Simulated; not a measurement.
A structure of Ti(N,O) alloy cell Ti2NO (rock salt start) off equilibrium:

```
CELL_PARAMETERS angstrom
      0.00024     4.26730     4.26921
      4.26730     0.00024     4.26921
      4.26754     4.26754     0.00000
ATOMIC_POSITIONS crystal
  Ti 0.99353 0.99353 0.00647
  Ti 0.00647 0.00647 0.49353
  Ti 0.00000 0.50000 0.01569
  Ti 0.00000 0.50000 0.48903
  Ti 0.50000 0.00000 0.01097
  Ti 0.50000 0.00000 0.48431
  Ti 0.49353 0.49353 0.00647
  Ti 0.50647 0.50647 0.49353
  N  0.25000 0.25000 0.25000
  O  0.25000 0.25000 0.75000
  N  0.25000 0.75000 0.25000
  O  0.25000 0.75000 0.75000
  O  0.75000 0.25000 0.25000
  N  0.75000 0.25000 0.75000
  N  0.75000 0.75000 0.25000
  O  0.75000 0.75000 0.75000
```

Computed with PBE (plane waves to 420 eV, PAW). Scalar-relativistic, without spin–orbit coupling; the runs are not spin-polarised. Its k-point mesh 5×5×5, Fermi–Dirac width 0.05 eV.

### Question
What forces act on the atoms (eV/Å, in the order given)?

### Answer
| atom | Fx | Fy | Fz |
|---|---|---|---|
| Ti1 | 0.000 | 0.000 | -0.562 |
| Ti2 | 0.000 | 0.000 | 0.562 |
| Ti3 | 0.424 | 0.424 | 0.000 |
| Ti4 | -0.553 | -0.553 | 0.000 |
| Ti5 | 0.553 | 0.553 | 0.000 |
| Ti6 | -0.424 | -0.424 | 0.000 |
| Ti7 | 0.000 | 0.000 | -0.562 |
| Ti8 | 0.000 | 0.000 | 0.562 |
| N9 | 0.000 | 0.000 | 0.000 |
| O10 | 0.000 | 0.000 | 0.000 |
| N11 | 0.000 | 0.000 | 0.000 |
| O12 | 0.000 | 0.000 | 0.000 |
| O13 | 0.000 | 0.000 | 0.000 |
| N14 | 0.000 | 0.000 | 0.000 |
| N15 | 0.000 | 0.000 | 0.000 |
| O16 | 0.000 | 0.000 | 0.000 |
